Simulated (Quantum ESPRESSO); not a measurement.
## Quantum ESPRESSO run on a (001) slab of NbC (cut from a parent of space group no. 225; 8 atoms in the cell): self-consistent single point

Method: PBE, GBRV 1.5 ultrasoft (PBE) pseudopotentials (plane waves; Quantum ESPRESSO).

This input was run:

```fortran
&CONTROL
 calculation = 'scf'
 prefix = 'pwscf'
 outdir = './tmp'
 pseudo_dir = './'
 tprnfor = .true.
 tstress = .true.
/
&SYSTEM
 ibrav = 6
 celldm(1) = 6.115444757
 celldm(3) = 5.79765363453
 nat = 8
 ntyp = 2
 ecutwfc = 40
 ecutrho = 320
 occupations = 'smearing'
 smearing = 'cold'
 degauss = 0.0036749
/
&ELECTRONS
 conv_thr = 1.0d-10
 mixing_beta = 0.4
/
ATOMIC_SPECIES
C     12.0110  c_pbe_v1.2.uspp.F.UPF
Nb    92.9064  nb_pbe_v1.uspp.F.UPF
ATOMIC_POSITIONS {crystal}
C     0.500000000    0.500000000    0.439929000
C     0.000000000    0.000000000    0.319794000
C     0.500000000    0.500000000    0.680206000
C     0.000000000    0.000000000    0.560071000
Nb    0.000000000    0.000000000    0.439929000
Nb    0.500000000    0.500000000    0.319794000
Nb    0.000000000    0.000000000    0.680206000
Nb    0.500000000    0.500000000    0.560071000
K_POINTS {automatic}
8 8 1  0 0 0
```

Log, with long lists cut:

```
     G-vector sticks info
     --------------------
     sticks:   dense  smooth     PW     G-vecs:    dense   smooth      PW
     Sum         949     481    145               128253    45407    7847

     bravais-lattice index     =            6
     lattice parameter (alat)  =       6.1154  a.u.
     unit-cell volume          =    1325.9783 (a.u.)^3
     number of atoms/cell      =            8
     number of atomic types    =            2
     number of electrons       =        68.00
     number of Kohn-Sham states=           41
     kinetic-energy cutoff     =      40.0000  Ry
     charge density cutoff     =     320.0000  Ry
     scf convergence threshold =      1.0E-10
     mixing beta               =       0.4000
     number of iterations used =            8  plain     mixing
     Exchange-correlation= SLA  PW   PBE  PBE
                           (   1   4   3   4   0   0   0)

     crystal axes: (cart. coord. in units of alat)
               a(1) = (   1.000000   0.000000   0.000000 )
               a(2) = (   0.000000   1.000000   0.000000 )
               a(3) = (   0.000000   0.000000   5.797654 )

     reciprocal axes: (cart. coord. in units 2 pi/alat)
               b(1) = (  1.000000  0.000000  0.000000 )
               b(2) = (  0.000000  1.000000  0.000000 )
               b(3) = (  0.000000  0.000000  0.172484 )

     ./c_pbe_v1.2.uspp.F.UPF
     Pseudo is Ultrasoft + core correction, Zval =  4.0
     Using radial grid of  721 points,  4 beta functions with:
     Q(r) pseudized with  8 coefficients,  rinner =    1.100   1.100   1.100

     ./nb_pbe_v1.uspp.F.UPF
     Pseudo is Ultrasoft + core correction, Zval = 13.0
     Using radial grid of  887 points,  6 beta functions with:
     Q(r) pseudized with  6 coefficients,  rinner =    1.000   1.000   1.000
                                                       1.000   1.000

     atomic species   valence    mass     pseudopotential
     C                 4.00    12.01100     C ( 1.00)
     Nb               13.00    92.90640     Nb( 1.00)

     16 Sym. Ops., with inversion, found ( 8 have fractional translation)

   Cartesian axes

     site n.     atom                  positions (alat units)
         1        C      tau(   1) = (   0.5000000   0.5000000   2.5505560  )
         2        C      tau(   2) = (   0.0000000   0.0000000   1.8540548  )
         3        C      tau(   3) = (   0.5000000   0.5000000   3.9435988  )
         4        C      tau(   4) = (   0.0000000   0.0000000   3.2470977  )
         5        Nb     tau(   5) = (   0.0000000   0.0000000   2.5505560  )
         6        Nb     tau(   6) = (   0.5000000   0.5000000   1.8540548  )
         7        Nb     tau(   7) = (   0.0000000   0.0000000   3.9435988  )
         8        Nb     tau(   8) = (   0.5000000   0.5000000   3.2470977  )

     number of k points=    15  Marzari-Vanderbilt smearing, width (Ry)=  0.0037
                       cart. coord. in units 2pi/alat
        k(    1) = (   0.0000000   0.0000000   0.0000000), wk =   0.0312500
        k(    2) = (   0.0000000   0.1250000   0.0000000), wk =   0.1250000
        k(    3) = (   0.0000000   0.2500000   0.0000000), wk =   0.1250000
   [... 12 lines left out ...]

     Dense  grid:   128253 G-vectors     FFT dimensions: (  36,  36, 216)

     Smooth grid:    45407 G-vectors     FFT dimensions: (  30,  30, 144)

     Initial potential from superposition of free atoms

     starting charge      67.9889, renormalised to      68.0000

     negative rho (up, down):  8.221E-04 0.000E+00

     Self-consistent Calculation

     iteration #  1     ecut=    40.00 Ry     beta= 0.40
     Davidson diagonalization with overlap
     ethr =  1.00E-02,  avg # of iterations =  2.0

     negative rho (up, down):  8.271E-04 0.000E+00

     total energy              =    -516.02757554 Ry
     estimated scf accuracy    <       5.44328222 Ry

     iteration #  2     ecut=    40.00 Ry     beta= 0.40
     Davidson diagonalization with overlap
     ethr =  8.00E-03,  avg # of iterations =  4.9

     negative rho (up, down):  7.422E-04 0.000E+00

     total energy              =    -514.64903912 Ry
     estimated scf accuracy    <      20.21508863 Ry

     iteration #  3     ecut=    40.00 Ry     beta= 0.40
     Davidson diagonalization with overlap
     ethr =  8.00E-03,  avg # of iterations =  5.4

     negative rho (up, down):  7.194E-04 0.000E+00

     total energy              =    -515.60925456 Ry
     estimated scf accuracy    <      40.55139067 Ry

   [... 17 blocks of this kind left out ...]

     iteration # 21     ecut=    40.00 Ry     beta= 0.40
     Davidson diagonalization with overlap
     ethr =  4.39E-12,  avg # of iterations =  4.5

     negative rho (up, down):  9.168E-04 0.000E+00

     total energy              =    -517.81143396 Ry
     estimated scf accuracy    <          4.9E-10 Ry

     iteration # 22     ecut=    40.00 Ry     beta= 0.40
     Davidson diagonalization with overlap
     ethr =  7.27E-13,  avg # of iterations =  2.4

     negative rho (up, down):  9.168E-04 0.000E+00

     End of self-consistent calculation

          k = 0.0000 0.0000 0.0000 (  5655 PWs)   bands (ev):

   -49.0366 -48.9925 -48.9482 -48.9353 -25.3599 -25.2346 -25.0482 -25.0187
   -25.0187 -24.9124 -24.9124 -24.8692 -24.7864 -24.7864 -24.7693 -24.7693
    -5.9606  -5.0842  -4.6158  -4.4055   2.1800   2.4996   3.1847   3.8112
     3.9347   4.5810   4.8134   4.9259   4.9259   4.9296   4.9296   5.4085
     5.4085   5.4612   6.5782   6.5782   6.6551   7.1913   7.1913   7.2111
     7.7071

          k = 0.0000 0.1250 0.0000 (  5655 PWs)   bands (ev):

   -49.0296 -48.9880 -48.9456 -48.9345 -25.3428 -25.2527 -25.1028 -25.0402
   -25.0055 -24.9177 -24.9078 -24.9055 -24.8229 -24.7976 -24.7820 -24.7678
    -5.7326  -4.8747  -4.4222  -4.1982   2.0355   2.3256   2.8977   3.3711
     3.7215   3.9354   4.2313   4.2351   4.3701   4.5892   4.8537   5.1885
     5.5341   5.6791   5.9088   6.4334   6.5655   7.1370   7.2890   7.6143
     8.3246

   [... 13 blocks of this kind left out ...]

     the Fermi energy is     6.8245 ev

!    total energy              =    -517.81143396 Ry
     estimated scf accuracy    <          2.4E-11 Ry
     smearing contrib. (-TS)   =       0.00004361 Ry
     internal energy E=F+TS    =    -517.81147757 Ry

     The total energy is F=E-TS. E is the sum of the following terms:
     one-electron contribution =   -2612.66465489 Ry
     hartree contribution      =    1318.30946553 Ry
     xc contribution           =     -87.53630113 Ry
     ewald contribution        =     864.08001292 Ry

     convergence has been achieved in  22 iterations

     negative rho (up, down):  9.168E-04 0.000E+00

     Forces acting on atoms (cartesian axes, Ry/au):

     atom    1 type  1   force =     0.00000000    0.00000000   -0.04697440
     atom    2 type  1   force =     0.00000000    0.00000000   -0.03483495
     atom    3 type  1   force =     0.00000000    0.00000000    0.03483495
     atom    4 type  1   force =     0.00000000    0.00000000    0.04697440
     atom    5 type  2   force =     0.00000000    0.00000000   -0.00006784
     atom    6 type  2   force =     0.00000000    0.00000000    0.10424553
     atom    7 type  2   force =     0.00000000    0.00000000   -0.10424553
     atom    8 type  2   force =     0.00000000    0.00000000    0.00006784

     Total force =     0.169040     Total SCF correction =     0.000026

     negative rho (up, down):  9.168E-04 0.000E+00
          total   stress  (Ry/bohr**3)                   (kbar)     P=     -103.09
  -0.00078882   0.00000000   0.00000000         -116.04        0.00        0.00
   0.00000000  -0.00078882   0.00000000            0.00     -116.04        0.00
   0.00000000   0.00000000  -0.00052465            0.00        0.00      -77.18

   JOB DONE.
```

The run converged in 22 iterations.

The starting cell comes from a database of computed structures (which also holds hypothetical and non-ambient phases and stackings), without a prior relaxation at this level. The slab is cut from that crystal, and its faces are unrelaxed. Its lattice was rescaled in the plane by a random factor within 2.5 % of one. Spin polarisation is off. Forces in this geometry exceed 1 eV/Å.

Cost on one core of a shared machine: roughly 2 min.
